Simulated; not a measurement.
## How far a parabola holds: energy against volume of A15 Cr₃Si

A15 Cr₃Si was calculated with r²SCAN (plane waves, PAW). Run with plane-wave cutoff 560 eV, 12×12×12 k mesh, Fermi–Dirac smearing 0.05 eV, no spin polarisation, scalar-relativistic PAW data made under PBE. The cell has no free parameter but its volume, all volumes share cutoff and mesh, and the runs aren't spin-polarised. Energies are free energies at the run's smearing, counted from the lowest row; static lattice.

| V (Å³/atom) | E (meV/atom) |
|---|---|
| 10.790 | 16.08 |
| 11.014 | 3.87 |
| 11.239 | 0.00 |
| 11.464 | 3.65 |
| 11.689 | 14.06 |
| 11.914 | ? |

Question: Fit E against V with a parabola, and predict the withheld value at V = 11.914.

Answer: With u = V - 11.24, the rows have u = -0.45000, -0.22600, -0.00100, 0.22400, 0.44900. Least squares gives E = -0.013 - 1.805·u + 74.632·u². Residuals (row less fit): 0.168, -0.337, 0.011, 0.323, -0.162; standard error 0.369 (degrees of freedom: 2). The fitted curve has its minimum at V = 11.3, where E = -0.02. Its curvature is d²E/dV² = 2 × 74.632 meV/Å⁶, so B = V0·d²E/dV² × 0.1602 = 269 GPa. At the withheld row, u = 0.67400, so E = -0.013 - 1.805 × 0.67400 + 74.632 × 0.67400² = 32.674 meV/atom. The calculation gives 30.57 meV/atom, 2.104 meV/atom below the prediction (6.9 % of the range of E once the withheld row is counted). The row lies outside the fitted rows, so this is an extrapolation. From the scatter of the fitted rows alone, a prediction at this place has a standard error of 0.874 meV/atom, so the miss is 2.4 times that.

The residuals are curvature that a parabola lacks, not noise. A solid that stiffens under compression and softens on expansion lies above the parabola at the compressed end and under it at the expanded end, as this row does. A third-order Birch-Murnaghan fit to the whole scan has B0 = 268 GPa. Only scans are tabulated whose curvature falls smoothly with volume, and where the parabola meets the shown rows within 5 % of their range and misses the end by 0.1 meV or more.

The program is a first-principles code.
